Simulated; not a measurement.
**NbCr2, response to strain**

Consider NbCr2 in the cubic Laves (MgCu2 type) structure (space group Fd-3m, No. 227; a = 6.870 Å; non-magnetic). Axes: x, y, z lie along the cube axes.

Strains are applied to the cell and any free atomic positions relax.

Calculations: PBEsol (PAW, spin-orbit coupling left out).

Notes on the quantities. energy relative to the base: free energy F.

| variant | energy relative to the base | pressure | volume per atom | space group |
|---|---|---|---|---|
| base | 0 meV/atom | 0.0 GPa | 13.51 Å³ | Fd-3m (No. 227) |
| isotropic strain −1.51 % | +22 meV/atom | 12.3 GPa | 12.91 Å³ | Fd-3m (No. 227) |
| uniaxial strain ε_xx = +2.29 % | +7.0 meV/atom | -5.3 GPa | 13.82 Å³ | I4_1/amd (No. 141) |
| uniaxial strain ε_yy = −0.43 % | +0.3 meV/atom | 1.1 GPa | 13.45 Å³ | I4_1/amd (No. 141) |

Without a gap, meshes like the base's 12×12×12 leave anisotropic stresses uncertain by several tenths of a GPa, and small strain energies with them. Stability against distortions was not tested. Starting moments died away, wholly or in part, for the base; another magnetic solution may exist. The final runs are not spin-polarised.
